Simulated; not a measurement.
**(Sn,Pb)O2: PbSnO4**

A 24-atom cell of (Sn,Pb)O2 started in the rutile structure, site fractions Sn 0.500, Pb 0.500, short-range order +1.00 among the nearest mixed sites of the first mixed sublattice (0 is random, a negative value favours unlike neighbours), space group Pmmm at the end, an ordered arrangement that its symmetry holds.

All values below come from PBE (plane waves to 420 eV, PAW). Scalar-relativistic, without spin–orbit coupling; with elements this heavy it can move edges by tenths of an eV. Its k-point mesh 4×4×4, Fermi–Dirac width 0.01 eV.

- volume per atom: 13.66 Å³
- O–Pb bonds (within 1.22 times the sum of covalent radii): 2.173 Å on average, from 2.146 to 2.213 (24)
- O–Sn bonds (within 1.22 times the sum of covalent radii): 2.125 Å on average, from 2.089 to 2.160 (24)
- PBE gap over the mesh and listed points off it: 0.10 eV

```yaml
crystal:
  lattice:
    - [4.95650, 4.95650, 0.00000]
    - [-4.95614, 4.95614, 0.00000]
    - [0.00000, 0.00000, 6.67232]
  atoms:
    - { symbol: Pb, position: [0.00000, 0.00000, 0.00000] }
    - { symbol: Pb, position: [0.00000, 0.00000, 0.50000] }
    - { symbol: Sn, position: [0.50000, 0.50000, 0.00000] }
    - { symbol: Sn, position: [0.50000, 0.50000, 0.50000] }
    - { symbol: Pb, position: [0.50000, 0.00000, 0.25000] }
    - { symbol: Pb, position: [0.50000, 0.00000, 0.75000] }
    - { symbol: Sn, position: [0.00000, 0.50000, 0.25000] }
    - { symbol: Sn, position: [0.00000, 0.50000, 0.75000] }
    - { symbol: O, position: [0.30617, 0.00000, 0.00000] }
    - { symbol: O, position: [0.30617, 0.00000, 0.50000] }
    - { symbol: O, position: [0.80810, 0.50000, 0.00000] }
    - { symbol: O, position: [0.80810, 0.50000, 0.50000] }
    - { symbol: O, position: [0.50000, 0.31580, 0.25000] }
    - { symbol: O, position: [0.50000, 0.31580, 0.75000] }
    - { symbol: O, position: [0.00000, 0.79802, 0.25000] }
    - { symbol: O, position: [0.00000, 0.79802, 0.75000] }
    - { symbol: O, position: [0.50000, 0.68420, 0.25000] }
    - { symbol: O, position: [0.50000, 0.68420, 0.75000] }
    - { symbol: O, position: [0.00000, 0.20198, 0.25000] }
    - { symbol: O, position: [0.00000, 0.20198, 0.75000] }
    - { symbol: O, position: [0.69383, 0.00000, 0.00000] }
    - { symbol: O, position: [0.69383, 0.00000, 0.50000] }
    - { symbol: O, position: [0.19190, 0.50000, 0.00000] }
    - { symbol: O, position: [0.19190, 0.50000, 0.50000] }
```
